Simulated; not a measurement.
# A series of runs on AgHg₃SbO₆ (R-3c, 22 atoms in the cell)

```yaml
crystal:
  lattice:
    - [4.74563, 2.73989, 4.14111]
    - [-4.74563, 2.73989, 4.14111]
    - [0.00000, -5.47978, 4.14111]
  atoms:
    - { symbol: Ag, position: [0.25000, 0.25000, 0.25000] }
    - { symbol: Ag, position: [0.75000, 0.75000, 0.75000] }
    - { symbol: Hg, position: [0.58954, 0.91046, 0.25000] }
    - { symbol: Hg, position: [0.25000, 0.58954, 0.91046] }
    - { symbol: Hg, position: [0.91046, 0.25000, 0.58954] }
    - { symbol: Hg, position: [0.41046, 0.08954, 0.75000] }
    - { symbol: Hg, position: [0.75000, 0.41046, 0.08954] }
    - { symbol: Hg, position: [0.08954, 0.75000, 0.41046] }
    - { symbol: Sb, position: [0.00000, 0.00000, 0.00000] }
    - { symbol: Sb, position: [0.50000, 0.50000, 0.50000] }
    - { symbol: O, position: [0.28660, 0.98670, 0.00570] }
    - { symbol: O, position: [0.00570, 0.28660, 0.98670] }
    - { symbol: O, position: [0.98670, 0.00570, 0.28660] }
    - { symbol: O, position: [0.49430, 0.51330, 0.21340] }
    - { symbol: O, position: [0.51330, 0.21340, 0.49430] }
    - { symbol: O, position: [0.21340, 0.49430, 0.51330] }
    - { symbol: O, position: [0.71340, 0.01330, 0.99430] }
    - { symbol: O, position: [0.99430, 0.71340, 0.01330] }
    - { symbol: O, position: [0.01330, 0.99430, 0.71340] }
    - { symbol: O, position: [0.50570, 0.48670, 0.78660] }
    - { symbol: O, position: [0.48670, 0.78660, 0.50570] }
    - { symbol: O, position: [0.78660, 0.50570, 0.48670] }
```

Base run A: PBEsol, default PAW files made with PBE, self-consistent single point.

Its settings: basis.ecutwfc = 30.9 Ry; kpoints.mp_grid.grid = 3 3 3; hamiltonian.xc = pbesol; hamiltonian.pseudopotentials = {kind: paw} (the program's default PAW files); scf.occupations.method = gaussian; scf.occupations.width = 0.0147 Ry.

The starting cell comes from a database of published, mostly measured structures (it also holds non-ambient and calculated ones), without a prior relaxation at this level. Its lattice was rescaled by a random factor within 2.5 % of one. Spin-orbit coupling is off. In the base run, with a pressure of about 4 GPa the cell is away from its equilibrium volume at this level. The program's pressure includes its estimate of the finite-basis (Pulay) stress.

ΔF is the free energy per atom less that of run A. A dash stands where there is no value to compare (another energy zero or no entropy term, no result, no spin, no clean gap, or a mesh too coarse for one). 

The gap on the mesh is taken over the sampled k-points only, so a mesh that misses the band edges gives too large a gap. Its changes between these runs come from the sampling, not from a change in the material.

Run A gave: pressure (GPa) 4.49; largest force (eV/Å) 0.850; gap on the mesh (eV) 0.910; k-points 6.

Runs:
- B: kpoints.mp_grid.grid, kpoints.mp_grid.shift = 1 1 1, 0.5 0.5 0.5
- C: kpoints.mp_grid.grid, kpoints.mp_grid.shift = 2 2 2, 0.5 0.5 0.5
- D: kpoints.mp_grid.grid, kpoints.mp_grid.shift = 3 3 3, 0.5 0.5 0.5
- E: kpoints.mp_grid.grid, kpoints.mp_grid.shift = 3 3 3, 0 0 0.5

Q: What does run B change against A?

A: The free energy rises by 54.2 meV/atom, the pressure goes from 4.49 to 5.47 GPa, the largest force goes from 0.850 to 0.891 eV/Å and the gap on the mesh goes from 0.910 to 2.637 eV.

Q: What does run D change against A?

A: The free energy hardly moves (within 1 meV/atom), the pressure stays at 4.49 GPa, the largest force moves little (0.850 to 0.851 eV/Å) and the gap on the mesh goes from 0.910 to 1.140 eV.

Q: What does run E change against A?

A: The free energy stays essentially unchanged (within 1 meV/atom), the pressure stays at 4.49 GPa, the largest force moves little (0.850 to 0.851 eV/Å) and the gap on the mesh goes from 0.910 to 1.048 eV.

```
run  ΔF (meV/atom)  pressure (GPa)  largest force (eV/Å)  gap on the mesh (eV)  k-points
---  -------------  --------------  --------------------  --------------------  --------
A             0.00            4.49                 0.850                 0.910         6
B             54.2            5.47                 0.891                 2.637         1
C             0.37            4.47                 0.853                 1.479         2
D            -0.06            4.49                 0.851                 1.140         6
E             0.02            4.49                 0.851                 1.048        10
```

Keys are those of the program.
